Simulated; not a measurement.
Cell and atoms of liquid or glassy (it is in mid-quench) Ga₂₈O₄₂: The frame is taken from the quench, at a set temperature of 1080 K (mean kinetic temperature of the ramp that ends there 1128 K), run with the CHGNet potential and a short-range wall. O atoms were pushed apart under 1.9 Å during the dynamics, to hinder bonds among them. The volume is set by the preparation, not predicted. It is a model cell: composition and starting density were chosen by hand, and all elements were melted together. The stretch lasted under a few ps.

```yaml
crystal:
  lattice:
    - [9.67007, 0.00000, 0.00000]
    - [0.00000, 9.67007, 0.00000]
    - [0.00000, 0.00000, 9.67007]
  atoms:
    - { symbol: Ga, position: [0.80310, 0.14090, 0.55981] }
    - { symbol: Ga, position: [0.79301, 0.78229, 0.51146] }
    - { symbol: Ga, position: [0.86643, 0.01891, 0.92009] }
    - { symbol: Ga, position: [0.35603, 0.87778, 0.27460] }
    - { symbol: Ga, position: [0.52408, 0.85998, 0.01786] }
    - { symbol: Ga, position: [0.23505, 0.34646, 0.66600] }
    - { symbol: Ga, position: [0.55439, 0.72263, 0.75087] }
    - { symbol: Ga, position: [0.67963, 0.53367, 0.96667] }
    - { symbol: Ga, position: [0.15567, 0.68447, 0.68410] }
    - { symbol: Ga, position: [0.10577, 0.70746, 0.32994] }
    - { symbol: Ga, position: [0.36952, 0.92986, 0.59554] }
    - { symbol: Ga, position: [0.26874, 0.04205, 0.01481] }
    - { symbol: Ga, position: [0.57059, 0.09284, 0.83525] }
    - { symbol: Ga, position: [0.87185, 0.68602, 0.77531] }
    - { symbol: Ga, position: [0.08941, 0.02926, 0.70614] }
    - { symbol: Ga, position: [0.40665, 0.35312, 0.99841] }
    - { symbol: Ga, position: [0.34215, 0.17933, 0.32509] }
    - { symbol: Ga, position: [0.61249, 0.37002, 0.70523] }
    - { symbol: Ga, position: [0.86823, 0.23947, 0.12531] }
    - { symbol: Ga, position: [0.15265, 0.41427, 0.24590] }
    - { symbol: Ga, position: [0.59737, 0.33867, 0.28904] }
    - { symbol: Ga, position: [0.86403, 0.92512, 0.25975] }
    - { symbol: Ga, position: [0.64982, 0.63378, 0.25854] }
    - { symbol: Ga, position: [0.23374, 0.64687, 0.02922] }
    - { symbol: Ga, position: [0.94560, 0.46413, 0.53387] }
    - { symbol: Ga, position: [0.41569, 0.55940, 0.51642] }
    - { symbol: Ga, position: [0.93217, 0.69153, 0.04957] }
    - { symbol: Ga, position: [0.04603, 0.36068, 0.88357] }
    - { symbol: O, position: [0.04299, 0.52551, 0.36766] }
    - { symbol: O, position: [0.98501, 0.81996, 0.40309] }
    - { symbol: O, position: [0.98223, 0.63116, 0.63194] }
    - { symbol: O, position: [0.29944, 0.70764, 0.36391] }
    - { symbol: O, position: [0.08710, 0.68397, 0.13389] }
    - { symbol: O, position: [0.75568, 0.95873, 0.42724] }
    - { symbol: O, position: [0.42998, 0.73716, 0.58862] }
    - { symbol: O, position: [0.03228, 0.34505, 0.09730] }
    - { symbol: O, position: [0.39620, 0.15549, 0.91471] }
    - { symbol: O, position: [0.52402, 0.81737, 0.21051] }
    - { symbol: O, position: [0.90749, 0.52437, 0.92245] }
    - { symbol: O, position: [0.90502, 0.81726, 0.90292] }
    - { symbol: O, position: [0.46821, 0.38893, 0.60465] }
    - { symbol: O, position: [0.47772, 0.93247, 0.76193] }
    - { symbol: O, position: [0.79371, 0.75179, 0.18062] }
    - { symbol: O, position: [0.22625, 0.15956, 0.65117] }
    - { symbol: O, position: [0.57494, 0.36852, 0.90359] }
    - { symbol: O, position: [0.69919, 0.47436, 0.15766] }
    - { symbol: O, position: [0.90479, 0.03944, 0.12754] }
    - { symbol: O, position: [0.79397, 0.33216, 0.53132] }
    - { symbol: O, position: [0.18176, 0.88185, 0.63983] }
    - { symbol: O, position: [0.11990, 0.02798, 0.88860] }
    - { symbol: O, position: [0.13945, 0.64298, 0.86590] }
    - { symbol: O, position: [0.37239, 0.00714, 0.42259] }
    - { symbol: O, position: [0.89985, 0.04422, 0.69400] }
    - { symbol: O, position: [0.26618, 0.05649, 0.19135] }
    - { symbol: O, position: [0.64911, 0.99263, 0.95807] }
    - { symbol: O, position: [0.30758, 0.47853, 0.10964] }
    - { symbol: O, position: [0.43940, 0.27146, 0.19046] }
    - { symbol: O, position: [0.21177, 0.28686, 0.38145] }
    - { symbol: O, position: [0.74458, 0.78747, 0.69886] }
    - { symbol: O, position: [0.33032, 0.82714, 0.02087] }
    - { symbol: O, position: [0.58102, 0.69783, 0.95036] }
    - { symbol: O, position: [0.75304, 0.22422, 0.27452] }
    - { symbol: O, position: [0.68684, 0.54953, 0.75485] }
    - { symbol: O, position: [0.01738, 0.37276, 0.67504] }
    - { symbol: O, position: [0.24871, 0.53894, 0.59728] }
    - { symbol: O, position: [0.51449, 0.52621, 0.35378] }
    - { symbol: O, position: [0.22795, 0.36049, 0.87431] }
    - { symbol: O, position: [0.74583, 0.61708, 0.42047] }
    - { symbol: O, position: [0.63039, 0.15944, 0.66488] }
    - { symbol: O, position: [0.85467, 0.21199, 0.92550] }
```

Computed with PBE, scalar-relativistic without spin-orbit coupling (plane waves to 420 eV, PAW). Sampling: the zone centre alone; Fermi-Dirac width 0.1 eV; no spin polarisation.

Problem. What static pressure (without the ions' kinetic part) does the frame have on this sampling and cutoff?

Solution. 2.1 kbar

Problem. Predict the force on each atom.

Solution. 
| atom | Fx | Fy | Fz |
|---|---|---|---|
| Ga1 | -1.23 | -0.26 | 0.21 |
| Ga2 | 0.39 | -0.08 | -1.51 |
| Ga3 | 0.83 | -0.68 | 0.15 |
| Ga4 | 0.18 | -0.69 | 0.32 |
| Ga5 | -0.07 | 0.31 | 1.77 |
| Ga6 | -0.40 | 0.10 | 0.24 |
| Ga7 | 1.21 | 1.43 | -1.26 |
| Ga8 | 1.02 | -2.46 | -0.64 |
| Ga9 | 1.62 | 0.85 | 0.11 |
| Ga10 | 1.06 | -1.37 | 0.86 |
| Ga11 | -0.30 | 0.20 | 1.56 |
| Ga12 | -1.03 | -0.68 | -4.94 |
| Ga13 | -2.72 | 1.35 | -2.72 |
| Ga14 | 0.73 | -3.40 | 1.02 |
| Ga15 | 0.91 | 2.02 | -0.35 |
| Ga16 | -1.40 | -2.26 | -0.68 |
| Ga17 | -0.16 | -2.15 | -0.14 |
| Ga18 | 2.85 | -0.93 | 0.32 |
| Ga19 | 0.24 | -0.16 | -0.63 |
| Ga20 | -0.26 | -1.06 | -0.38 |
| Ga21 | 0.99 | 1.66 | -1.06 |
| Ga22 | -1.09 | -1.69 | 2.79 |
| Ga23 | -0.13 | 1.46 | 0.72 |
| Ga24 | 2.28 | 0.07 | -1.88 |
| Ga25 | -1.31 | -0.02 | -1.68 |
| Ga26 | 0.79 | -0.24 | -1.72 |
| Ga27 | -3.11 | -0.27 | -1.47 |
| Ga28 | -3.21 | 0.53 | 0.58 |
| O29 | 0.17 | -0.89 | -0.29 |
| O30 | -1.56 | 2.02 | -0.44 |
| O31 | -1.45 | 1.31 | -0.81 |
| O32 | -1.99 | 1.46 | -1.46 |
| O33 | 1.50 | 0.46 | 2.99 |
| O34 | 0.51 | 0.82 | 0.27 |
| O35 | 1.98 | -0.32 | 1.80 |
| O36 | 0.29 | -0.17 | 0.93 |
| O37 | 0.70 | 0.19 | 1.22 |
| O38 | 1.13 | -0.12 | -0.06 |
| O39 | -1.90 | 2.00 | 0.75 |
| O40 | 0.43 | 1.29 | 1.73 |
| O41 | -2.96 | 0.59 | -1.47 |
| O42 | -0.34 | -1.27 | -0.77 |
| O43 | 1.12 | 0.43 | -1.26 |
| O44 | 0.22 | -0.73 | -0.72 |
| O45 | -0.48 | 0.47 | 0.98 |
| O46 | -0.62 | 0.41 | -1.47 |
| O47 | 0.72 | 0.52 | -1.25 |
| O48 | -0.15 | 0.28 | -0.01 |
| O49 | 0.83 | -2.55 | -0.66 |
| O50 | -0.50 | 0.18 | 2.66 |
| O51 | 0.73 | 0.18 | 0.14 |
| O52 | 0.72 | 0.42 | -0.14 |
| O53 | 0.42 | -0.36 | 0.16 |
| O54 | -0.10 | -1.67 | 2.25 |
| O55 | 2.54 | -1.17 | 2.36 |
| O56 | -1.07 | 1.86 | 0.31 |
| O57 | 2.13 | 0.00 | 0.61 |
| O58 | -1.53 | 2.15 | 0.16 |
| O59 | -2.69 | 2.20 | -2.38 |
| O60 | -0.44 | 0.81 | 0.35 |
| O61 | -0.16 | -1.25 | -1.58 |
| O62 | -0.86 | 0.30 | 0.14 |
| O63 | -0.59 | -0.23 | -0.04 |
| O64 | 2.56 | -1.86 | 2.70 |
| O65 | -1.10 | -1.10 | 0.48 |
| O66 | -0.48 | -1.95 | -0.40 |
| O67 | 1.96 | 0.24 | -1.10 |
| O68 | 1.23 | 1.43 | 2.22 |
| O69 | 0.08 | 1.25 | 0.98 |
| O70 | 0.37 | 0.83 | 0.52 |
(forces in eV/Å)
